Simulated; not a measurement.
System: tetragonal perovskite PbTiO₃. Method: BLYP (plane waves, PAW).

Run with plane-wave cutoff 520 eV, 10×10×8 k mesh (along the axes of the cell as run), Fermi–Dirac smearing 0.01 eV, no spin polarisation, scalar-relativistic PAW data made under PBE.

Computed at the level's own relaxed cell.

Problem. What does this level give for the equilibrium volume per atom, c axis length, band gap and direct gap at Γ?

Solution. 
* **equilibrium volume per atom**: 15.03 Å³/atom
* **c axis length**: 5.040 Å
* **band gap**: 2.15 eV
* **direct gap at Γ**: 3.07 eV

Measured, for comparison: lattice parameter c 4.155 Å (0 K, extrapolated to 0 K; as tabulated in Zhang et al. (2017), arXiv:1702.04817). Computed (rounded) less measured: lattice parameter c +21.3 %.

Note: the cell is over a tenth larger than the published one: the level's own overestimate first of all, though another phase or state, or a fault of the published cell, is possible; the bulk modulus comes from volumes at which shape and atoms were relaxed.

Spin–orbit coupling is not included; with these elements it can move the gap by several tenths of an eV or more.

The program is a first-principles code.
